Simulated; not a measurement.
# What biaxial strain +2.08 %, plane normal [111], relaxed out of plane does to Li2Se

The parent structure is Li2Se in the anti-fluorite structure (space group Fm-3m, No. 225; a = 5.9448 Å). Axes: x, y, z lie along the cube axes.

It is then changed as follows: biaxial strain +2.08 %, plane normal [111], relaxed out of plane (Cartesian); in-plane vectors clamped, the third vector and the atoms free.

Level of theory: PBEsol, PAW, 420 eV (spin-orbit coupling left out). Γ-centred 10×10×10 mesh, Fermi–Dirac width 0.05 eV.

Volume per atom: 18.08 Å³ (base 17.51 Å³)
Shortest interatomic distance: 2.565 Å (base 2.574 Å)
Energy relative to the base (free energy F): +3.7 meV/atom
Pressure (mean of the normal stresses, compression positive): -10.4 kbar (base 0.0 kbar)
Band gap: 2.77 eV (base 2.82 eV)
Gap character: indirect, Γ → F
Smallest direct gap: 3.14 eV (base 3.36 eV)
Electron mass: 0.62 mₑ along k, 0.31 mₑ across (at X) (base 0.61 mₑ along k, 0.31 mₑ across (at X))
Hole mass: 0.24 mₑ along k, 1.7 mₑ across (at Γ)
Valence-band top at Γ (three highest levels, from the VBM): 0.00, -0.11, -0.11 eV (base 0.00, 0.00, 0.00 eV)
Out-of-plane strain: -0.90 %
Ratio −ε⊥/ε∥: 0.43
Mean in-plane stress (compression positive): -1.6 GPa

Masses are band curvatures over ±0.01 Å⁻¹ around the edge. Along k means along the line from Γ to the band edge. No phonon test of stability was made. k-point labels follow each cell's own Brillouin zone.
